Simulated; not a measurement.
Take Ag2O (space group Pn-3m, No. 224; a = 4.812 Å) as the base. Axes: x, y, z lie along the cube axes.

Computed with PBE (PAW, no spin-orbit coupling).

Now apply this change: every lattice vector is stretched by 1.80 %, atoms relaxed at fixed cell.

**Question.** Predict the stress tensor and what it implies for the stiffness.

**Answer.** Stress of the strained cell less that of the base (GPa, compression positive):
```
   -3.3     0.0     0.0
    0.0    -3.3     0.0
    0.0     0.0    -3.3
```

Then B = −ΔP/(ΔV/V₀) with ΔV/V₀ = 0.0550 gives secant stiffness values (nonlinear terms included at this strain): B ≈ 59 GPa.

As a check, the harmonic strain energy −½ V₀ Δσ:ε is 10 meV/atom; the computed energy rise is 11 meV/atom.

A case with no gap was solved on a k-mesh chosen for an insulator, which is coarse for it. No phonon test of stability was made. No Hubbard U is applied, and correlation can decide whether such a compound is a metal. All final runs are without spin polarisation.
